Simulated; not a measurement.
## SnSe2: stress against strain

SnSe2 (1T layered, P-3m1, 23.863 Å³/atom at rest, c along z) under a strain ε along c (axis z), the other axes held. PBEsol-D3(BJ) in a plane-wave DFT program (PAW, default set), 420 eV, 10×10×6 Γ-centred mesh, Fermi-Dirac smearing 0.05 eV; ions are relaxed within the symmetry of each cell. Stress is positive for a compressed cell.

Here s stands for strain and y for stress zz.

| strain (%) | stress zz (GPa) |
|---|---|
| -3.00 | ? |
| -1.50 | 0.68 |
| -1.00 | 0.45 |
| -0.50 | 0.20 |
| 0.00 | 0.00 |
| 0.50 | -0.22 |
| 1.00 | -0.41 |
| 1.50 | -0.59 |

Fit y of the 7 rows that show it with a straight line. Means: s 0, y 0.016. About the means, the sum of products is -2.9750 and the sum of squares of s is 7.0000; the slope is their ratio. Least squares gives y = 0.016 - 0.4250·s. Standard error of the residuals (row less fit): 0.026 (degrees of freedom: 5). The slope gives the elastic constant C33 = 42 ± 1.0 GPa.

**Question.** Estimate the missing y (s = -3.00); what did the run itself give?

**Answer.** y = 0.016 - 0.4250 × (-3.0) = 1.291 GPa. The calculation gives 1.38 GPa, 0.089 GPa above the prediction (4.5 % of the range of y in the table). The row lies outside the fitted rows, so this is an extrapolation. From the scatter of the fitted rows alone, a prediction at this place has a standard error of 0.041 GPa, so the miss is 2.2 times that.

One order more doesn't follow all runs of the series either: the slope changes along it. This level leaves no gap over 0.05 eV at strain -3.00, -1.50, -1.00, -0.50, 0.00, where the mesh may be coarse. Rows are the converged runs of the series near zero and its far end; series whose fitted rows scatter by over a few per cent of the range, as at a crossing or softening among them, aren't shown in this form. Most that stay on the fit to the last digits aren't either.
